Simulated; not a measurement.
Base system: PbSe in the rock salt structure (space group Fm-3m, No. 225; a = 6.218 Å).

All numbers come from PBE (PAW; 420 eV plane waves; scalar-relativistic without spin-orbit coupling).

For the base:

The width of the top valence band is 2.92 eV. The valley order comes out as L along ⟨111⟩ 0.43 eV; a point along ⟨110⟩, about 0.6 Å⁻¹ from Γ 1.22 eV; a point along ⟨100⟩, about 0.4 Å⁻¹ from Γ 1.95 eV.

The change: the cell is scaled by 1.0495 in all directions; the atoms relax in the strained cell.

Problem. How does this affect the width of the top valence band?

Solution. The width of the top valence band drops by 0.84 eV (2.92 eV → 2.08 eV).

Problem. What happens to the valley order?

Solution. The valley order stays the same, but all three valleys rise relative to the VBM. The valleys (the lowest conduction-band minima on the path, energy above the VBM, named in the base's zone) go from L along ⟨111⟩ 0.43 eV; a point along ⟨110⟩, about 0.6 Å⁻¹ from Γ 1.22 eV; a point along ⟨100⟩, about 0.4 Å⁻¹ from Γ 1.95 eV to L along ⟨111⟩ 0.76 eV; a point along ⟨110⟩, about 0.7 Å⁻¹ from Γ 1.45 eV; a point along ⟨100⟩, about 0.4 Å⁻¹ from Γ 2.07 eV.

With Pb present, leaving out spin-orbit coupling can change the band edges. The levels and masses belong to the bands next to the band gap. Whether these cells are dynamically stable was not tested.
